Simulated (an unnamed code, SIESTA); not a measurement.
An unnamed-code input for a self-consistent single point of YCu₂Ge₂ (P1, 5 atoms in the cell) (DFT, PBEsol, plane waves, PAW files made with PBE):

Unnamed-code input:
```yaml
crystal:
  lattice:
    - [-1.999439, 1.999439, 5.096631]
    - [1.999439, -1.999439, 5.096631]
    - [1.999439, 1.999439, -5.096631]
  atoms:
    - { symbol: Y, position_ang: [0.019307, -0.014460, 0.025310] }
    - { symbol: Cu, position_ang: [-0.032933, 2.020531, 2.543397] }
    - { symbol: Cu, position_ang: [2.031690, 0.031715, 2.558254] }
    - { symbol: Ge, position_ang: [-0.040939, -0.010755, 6.319471] }
    - { symbol: Ge, position_ang: [0.022316, -0.027594, 3.843466] }
basis:
  ecutwfc: 420.0 eV
kpoints:
  mp_grid:
    grid: [7, 7, 7]
hamiltonian:
  xc: pbesol
  pseudopotentials:
    paw: { folder: ./paw }
    kind: paw
scf:
  occupations:
    method: fermi_dirac
    width: 0.1 eV
output:
  forces: true
  eigenvalues: true
  stress: true
```

Problem. Give the SIESTA input for the same structure, mesh, smearing and functional.

Solution. This is the input that was run; spellings and numerical settings could be chosen otherwise.

```
# files in the folder: Y.psml Cu.psml Ge.psml (PseudoDojo PBEsol standard)
SystemName  Y(CuGe)2
SystemLabel siesta

NumberOfAtoms                5
NumberOfSpecies              3
%block ChemicalSpeciesLabel
  1 39 Y
  2 29 Cu
  3 32 Ge
%endblock ChemicalSpeciesLabel
LatticeConstant              1.0 Bohr
%block LatticeVectors
    -3.778392113    3.778392113    9.631236748
     3.778392113   -3.778392113    9.631236748
     3.778392113    3.778392113   -9.631236748
%endblock LatticeVectors
AtomicCoordinatesFormat      Bohr
%block AtomicCoordinatesAndAtomicSpecies
     0.036484154   -0.027325332    0.047828722  1
    -0.062233896    3.818250371    4.806324231  2
     3.839337578    0.059932856    4.834399286  2
    -0.077362579   -0.020323971   11.942069013  3
     0.042170634   -0.052145590    7.263098625  3
%endblock AtomicCoordinatesAndAtomicSpecies

XC.functional                GGA
XC.authors                   PBEsol
PAO.BasisSize                DZP
PAO.EnergyShift              0.01 Ry
MeshCutoff                   300 Ry
%block kgrid.MonkhorstPack
    7   0   0  0.0
    0   7   0  0.0
    0   0   7  0.0
%endblock kgrid.MonkhorstPack
OccupationFunction           FD
ElectronicTemperature        100.0 meV

MaxSCFIterations             150
SCF.Mixer.Method             Pulay
SCF.Mixer.Weight             0.25
SCF.Mixer.History            8
SCF.DM.Tolerance             1.0E-05
Diag.ParallelOverK           true
WriteForces                  true
```

Basis, cutoffs, solver keys and any potentials are the target program's own. This input uses DFT, GGA PBEsol, numerical atomic orbitals DZP, PseudoDojo PBEsol standard norm-conserving potentials (rewritten from UPF to PSML).

The starting cell comes from a database of computed structures (which also holds hypothetical and non-ambient phases and stackings), without a prior relaxation at this level. Its lattice was rescaled by a random factor within 2.5 % of one. For this run, on top of that: atoms moved at random.
